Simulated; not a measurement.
# Response to strain in Fe2Si

Start from Fe$_{2}$Si (space group P-3m1, No. 164; a = 3.883 Å, c = 4.776 Å; ferromagnetic; a cell from a computed database, its experimental status unchecked).

Strains are applied to the cell and any free atomic positions relax.

Method: plane-wave PAW DFT at the PBEsol level (unnamed code 420 eV), no spin-orbit coupling, earlier PAW set.

Notes on the quantities. pressure: mean of the normal stresses, compression positive.

```csv
isotropic strain (%),pressure (GPa)
-4.57,49.6
-4.33,?
-1.36,11.7
0,0.0
0.81,-5.9
```

**Question.** Fit P = P₀ − Bδ + Cδ² with δ = (1 + ε)³ − 1 to the rows shown and predict the withheld row.

**Answer.** Least squares on the printed values gives P₀ = -0.1 GPa, B = 257 GPa (at held cell shape), C = 935 GPa (largest residual 0.1 GPa); this predicts 46.3 GPa, and the run gives 46.2 GPa, in agreement.

The magnetic state is the one reached from the starting moments; the real material's order can differ, and small cells can't hold many antiferromagnetic ones. Whether these cells are dynamically stable was not tested.
